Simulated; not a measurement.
Start from BeS in the zinc blende structure (space group F-43m, No. 216; a = 4.876 Å). Axes: x, y, z lie along the cube axes.

Level of theory: plane-wave PAW DFT at the PBE level (unnamed code 420 eV), no SOC.

Strains are applied to the cell and any free atomic positions relax; under biaxial strain the out-of-plane vector relaxes too.

One change was made to it. Results:

The hole mass is 0.21 mₑ out of plane, 1.3 mₑ in plane (at Γ); the energy rises by 1.4 meV/atom.

Question: Name the change that was made.
A) biaxial strain +1.25 %, plane normal [111], relaxed out of plane
B) biaxial strain +2.08 %, plane normal [111], relaxed out of plane
C) biaxial strain +0.83 %, plane normal [111], relaxed out of plane

Answer: C, biaxial strain +0.83 %, plane normal [111], relaxed out of plane. For comparison, the energy relative to the base in the other runs: biaxial strain +1.25 %, plane normal [111], relaxed out of plane gives +3.1 meV/atom; biaxial strain +2.08 %, plane normal [111], relaxed out of plane gives +8.5 meV/atom.

The levels and masses belong to the bands next to the band gap. Masses are band curvatures over ±0.01 Å⁻¹ around the edge. Whether these cells are dynamically stable was not tested.
